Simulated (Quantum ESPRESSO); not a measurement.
**Variants of one calculation on Nb3Sn (Pm-3n, 8 atoms in the cell)**

```
CELL_PARAMETERS angstrom
      5.38260     0.00000     0.00000
      0.00000     5.38260     0.00000
      0.00000     0.00000     5.38260
ATOMIC_POSITIONS crystal
  Nb 0.25000 0.00000 0.50000
  Nb 0.75000 0.00000 0.50000
  Nb 0.50000 0.75000 0.00000
  Nb 0.50000 0.25000 0.00000
  Nb 0.00000 0.50000 0.75000
  Nb 0.00000 0.50000 0.25000
  Sn 0.00000 0.00000 0.00000
  Sn 0.50000 0.50000 0.50000
```

Base run A: PBE, PseudoDojo standard norm-conserving (PBE) pseudopotentials (Quantum ESPRESSO), self-consistent single point.

Its settings: ecutwfc = 85 Ry; occupations = smearing; smearing = cold; degauss = 0.0099958 Ry; potentials = {Nb: Nb.upf, Sn: Sn.upf}; K_POINTS = automatic 4 4 4 0 0 0; conv_thr = 1e-10 Ry; mixing_beta = 0.7.

The starting cell comes from a database of computed structures (which also holds hypothetical and non-ambient phases and stackings), without a prior relaxation at this level. Its lattice was rescaled by a random factor within 2.5 % of one. Spin polarisation is off. In the base run, with a pressure of about -6 GPa the cell is away from its equilibrium volume at this level.

ΔF is the free energy per atom less that of run A. A dash stands where there is no value to compare (another energy zero or no entropy term, no result, no spin, no clean gap, or a mesh too coarse for one). Total energies depend on the potentials, the functional and any Hubbard or dispersion term, so they are compared only between runs that share all of them.

Run D's shifted 2 2 2 mesh has only one symmetry-distinct k-point, far too few for so small a metallic cell. The 4 4 4 mesh of the other runs is still coarse for this metal: the energy shifts between smearing and the tetrahedron methods (F, G) mostly show the error of that mesh, and would largely vanish on a dense one.

Run A gave: pressure (GPa) -5.51; k-points 10; valence electrons 106.

Runs:
- B: ecutwfc: 85 Ry → 110 Ry
- C: vdw_corr: default → grimme-d3; dftd3_version: default → 4; dftd3_threebody: default → false [PBE-D3(BJ)]
- D: K_POINTS: automatic 4 4 4 0 0 0 → automatic 2 2 2 1 1 1
- E: conv_thr: 1e-10 Ry → 7.3e-06 Ry
- F: occupations: smearing → tetrahedra_opt; smearing: cold → default; degauss: 0.0099958 Ry → default
- G: occupations: smearing → tetrahedra_lin; smearing: cold → default; degauss: 0.0099958 Ry → default
- H: mixing_beta: 0.7 → 0.3
- I: ecutwfc: 85 Ry → 105 Ry; potentials: PseudoDojo stringent norm-conserving (PBE)

What does run C change against A?

The pressure goes from -5.51 to -11.02 GPa.

What does run G change against A?

The free energy goes up by 18.6 meV/atom and the pressure hardly changes (-5.51 to -5.44 GPa).

What does run F change against A?

The free energy rises by 14.5 meV/atom and the pressure moves little (-5.51 to -5.44 GPa).

```json
[
 {"run": "A", "ΔF (meV/atom)": "0.00", "pressure (GPa)": "-5.51", "k-points": "10", "valence electrons": "106"},
 {"run": "B", "ΔF (meV/atom)": "-0.42", "pressure (GPa)": "-5.51", "k-points": "10", "valence electrons": "106"},
 {"run": "C", "ΔF (meV/atom)": "–", "pressure (GPa)": "-11.02", "k-points": "10", "valence electrons": "106"},
 {"run": "D", "ΔF (meV/atom)": "-87.9", "pressure (GPa)": "-6.41", "k-points": "1", "valence electrons": "106"},
 {"run": "E", "ΔF (meV/atom)": "0.00", "pressure (GPa)": "-5.53", "k-points": "10", "valence electrons": "106"},
 {"run": "F", "ΔF (meV/atom)": "14.5", "pressure (GPa)": "-5.44", "k-points": "10", "valence electrons": "106"},
 {"run": "G", "ΔF (meV/atom)": "18.6", "pressure (GPa)": "-5.44", "k-points": "10", "valence electrons": "106"},
 {"run": "H", "ΔF (meV/atom)": "0.00", "pressure (GPa)": "-5.51", "k-points": "10", "valence electrons": "106"},
 {"run": "I", "ΔF (meV/atom)": "–", "pressure (GPa)": "-5.42", "k-points": "10", "valence electrons": "122"}
]
```
